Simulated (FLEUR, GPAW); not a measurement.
A FLEUR input for a self-consistent single point of a (001) slab of ZrB2 (cut from a parent of space group no. 191; 6 atoms in the cell) (DFT, PBE, all-electron FLAPW (FLEUR, film geometry), scalar-relativistic valence):

Input of the input generator:

```
ZrB2
&input film=t /
5.9904323279 -0.0000001190 0.0000000000
-2.9952160609 5.1878666351 0.0000000000
0.0000000000 0.0000000000 19.0061047621 16.0061047621
1.0
1.0 1.0 1.0

6
40 0.0000000000 0.0000000000 -1.6676732327
40 0.0000000000 0.0000000000 5.0030523810
5 0.6666666667 0.3333333333 -5.0030523810
5 0.3333333333 0.6666666667 -5.0030523810
5 0.6666666667 0.3333333333 1.6676732327
5 0.3333333333 0.6666666667 1.6676732327

&comp jspins=1 /
&kpt div1=10 div2=10 div3=1 gamma=t /
&end /
```

```xml
<?xml version="1.0" encoding="UTF-8" standalone="no"?>
<fleurInput fleurInputVersion="0.39">
   <comment>
      ZrB2                                                                                                
   </comment>
   <calculationSetup>
      <cutoffs Kmax="3.9" Gmax="15.6" GmaxXC="15.6" numbands="0"/>
      <scfLoop itmax="80" minDistance="0.00001" maxIterBroyd="15" imix="Anderson" alpha="0.05" precondParam="0.8" spinf="2.0"/>
      <coreElectrons ctail="T" frcor="F" kcrel="0" coretail_lmax="0"/>
      <xcFunctional name="pbe" relativisticCorrections="F"/>
      <magnetism jspins="1"/>
      <soc l_soc="F" theta="0.0" phi="0.0" spav="F"/>
      <expertModes spex="0" secvar="F"/>
      <geometryOptimization l_f="T" forcealpha="1.0" forcemix="BFGS" epsdisp="0.00001" epsforce="0.00001"/>
      <ldaU l_linMix="F" mixParam="0.05" spinf="1.0"/>
   </calculationSetup>
   <cell>
      <bzIntegration valenceElectrons="36.0" mode="hist" fermiSmearingEnergy="0.00367493">
         <kPointListSelection listName="default-1"/>
         <!-- k-points included here -->
         <xi:include xmlns:xi="http://www.w3.org/2001/XInclude" href="kpts.xml"> </xi:include>
      </bzIntegration>
      <!-- symmetry operations included here -->
      <xi:include xmlns:xi="http://www.w3.org/2001/XInclude" href="sym.xml"> </xi:include>
      <filmLattice scale="1.0" dVac="16.8100" dTilda="19.3100">
         <bravaisMatrixFilm>
            <row-1>    5.9904323278999998    -0.0000001190000000</row-1>
            <row-2>   -2.9952160608999998     5.1878666350999998</row-2>
         </bravaisMatrixFilm>
         <vacuumEnergyParameters vacuum="1" spinUp="-.25" spinDown="-.25"/>
         <vacuumEnergyParameters vacuum="2" spinUp="-.25" spinDown="-.25"/>
      </filmLattice>
   </cell>
   <atomSpecies>
      <species name="Zirconium (Zr)" element="Zr" atomicNumber="40">
         <mtSphere radius="2.63" gridPoints="925" logIncrement="0.014"/>
         <atomicCutoffs lmax="10" lnonsphr="8"/>
         <electronConfig flipSpins="F">
            <coreConfig>(1s1/2) (2s1/2) (2p1/2) (2p3/2) (3s1/2) (3p1/2) (3p3/2) (3d3/2) (3d5/2)</coreConfig>
            <valenceConfig>(4s1/2) (4p1/2) (4p3/2) (5s1/2) (4d3/2) (4d5/2)</valenceConfig>
            <stateOccupation state="(4d3/2)" spinUp="0.4" spinDown="0.4"/>
            <stateOccupation state="(4d5/2)" spinUp="0.6" spinDown="0.6"/>
         </electronConfig>
         <energyParameters s="5" p="5" d="4" f="4"/>
         <lo type="SCLO" l="0" n="4" eDeriv="0"/>
         <lo type="SCLO" l="1" n="4" eDeriv="0"/>
      </species>
      <species name="Boron (B)" element="B" atomicNumber="5">
         <mtSphere radius="1.54" gridPoints="543" logIncrement="0.019"/>
         <atomicCutoffs lmax="6" lnonsphr="4"/>
         <electronConfig flipSpins="F">
            <coreConfig>(1s1/2)</coreConfig>
            <valenceConfig>(2s1/2) (2p1/2) (2p3/2)</valenceConfig>
            <stateOccupation state="(2p1/2)" spinUp="0.1666666666667" spinDown="0.1666666666667"/>
            <stateOccupation state="(2p3/2)" spinUp="0.3333333333333" spinDown="0.3333333333333"/>
         </electronConfig>
         <energyParameters s="2" p="2" d="3" f="4"/>
      </species>
   </atomSpecies>
   <atomGroups>
      <atomGroup species="Zirconium (Zr)">
         <filmPos label="                   1">.0000000000 .0000000000 -1.6676732327</filmPos>
         <force calculate="T" relaxXYZ="TTT"/>
      </atomGroup>
      <atomGroup species="Zirconium (Zr)">
         <filmPos label="                   2">.0000000000 .0000000000 5.0030523810</filmPos>
         <force calculate="T" relaxXYZ="TTT"/>
      </atomGroup>
      <atomGroup species="Boron (B)">
         <filmPos label="                   3">-1.000/3.000 1.000/3.000 -5.0030523810</filmPos>
         <filmPos label="                   4">1.000/3.000 -1.000/3.000 -5.0030523810</filmPos>
         <force calculate="T" relaxXYZ="TTT"/>
      </atomGroup>
      <atomGroup species="Boron (B)">
         <filmPos label="                   5">-1.000/3.000 1.000/3.000 1.6676732327</filmPos>
         <filmPos label="                   6">1.000/3.000 -1.000/3.000 1.6676732327</filmPos>
         <force calculate="T" relaxXYZ="TTT"/>
      </atomGroup>
   </atomGroups>
   <output dos="F" band="F" slice="F">
      <checks vchk="F" cdinf="F"/>
      <bandDOS minEnergy="-.5*Htr" maxEnergy="0.5*Htr" sigma="0.015" storeEVData="T"/>
      <vacuumDOS vacdos="F" integ="F" star="F" nstars="0" locx1="0.0" locy1="0.0" locx2="0.0" locy2="0.0" nstm="0" tworkf="0.0"/>
      <unfoldingBand unfoldBand="F" supercellX="1" supercellY="1" supercellZ="1"/>
      <plotting iplot="0" polar="F">
         <plot TwoD="T" vec1="  1.0  0.0  0.0" vec2="  0.0  1.0  0.0" vec3="  0.0  0.0  1.0" zero="  0.0  0.0 -0.5" file="plot"/>
      </plotting>
      <chargeDensitySlicing numkpt="0" minEigenval="0.0" maxEigenval="0.0" nnne="0" pallst="F"/>
      <specialOutput eonly="F"/>
      <magneticCircularDichroism mcd="F" energyLo="-10.0" energyUp="0.0"/>
   </output>
  <!-- We include the file relax.xml here to enable relaxations (see documentation) -->
  <xi:include xmlns:xi="http://www.w3.org/2001/XInclude" href="relax.xml"> <xi:fallback/> </xi:include>
</fleurInput>
```

Question: Translate this input to GPAW.

Answer: One input that does it (others would too):

```python
from ase import Atoms
from ase.units import GPa
from gpaw import GPAW, PW, FermiDirac

atoms = Atoms(['Zr', 'Zr', 'B', 'B', 'B', 'B'],
              cell=[[3.170000, 0.000000, 0.000000],
                    [-1.585000, 2.745301, 0.000000],
                    [0.000000, 0.000000, 17.295000]],
              scaled_positions=[[0.000000, 0.000000, 0.448974],
                                [0.000000, 0.000000, 0.653079],
                                [0.666667, 0.333333, 0.346921],
                                [0.333333, 0.666667, 0.346921],
                                [0.666667, 0.333333, 0.551026],
                                [0.333333, 0.666667, 0.551026]],
              pbc=True)

calc = GPAW(mode=PW(900),
            xc='PBE',
            kpts={'size': (10, 10, 1), 'gamma': True},
            occupations=FermiDirac(0.1),
            nbands=-12,
            symmetry={'symmorphic': False, 'tolerance': 0.0005},
            maxiter=100)

atoms.calc = calc

energy = atoms.get_potential_energy()
print('Energy (eV):', round(energy, 6))
forces = atoms.get_forces()
print('Forces (eV/Ang):')
print(forces.round(5))
stress = atoms.get_stress()
print('Stress (GPa, Voigt):', (stress / GPa).round(4))
```

Basis, cutoffs, solver keys and any potentials are the target program's own. This input uses DFT PBE, plane waves, GPAW PAW datasets PBE (gpaw-data 1.0.1).

The starting cell has typed, rounded lattice constants, without a prior relaxation at this level. The slab is cut from that crystal, and its faces are unrelaxed.
